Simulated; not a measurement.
```xyz
2
Lattice="3.6906 0.0000 0.0000 0.0000 3.6906 0.0000 0.0000 0.0000 3.6906" Properties=species:S:1:pos:R:3 pbc="T T T"
Tl     0.0000     0.0000     0.0000
Br     1.8453     1.8453     1.8453
```

Level of theory: r2SCAN+D4 with spin-orbit coupling, rigid bands (plane waves, PAW). Condition of this run: hydrostatic pressure 10 GPa (the target of the relaxation). Cell: cell and atoms relaxed with r2SCAN+d4, then loaded as said.

### Question
What conductivity effective mass do dilute holes have at 300 K?

### Answer
0.24 mₑ.

### Question
And the band gap?

### Answer
0.30 eV at this level; semilocal functionals usually fall short of the measured gap.

Rigid bands, one relaxation time for all states, no polarons. Geometry: cell and atoms relaxed with r2SCAN+D4.
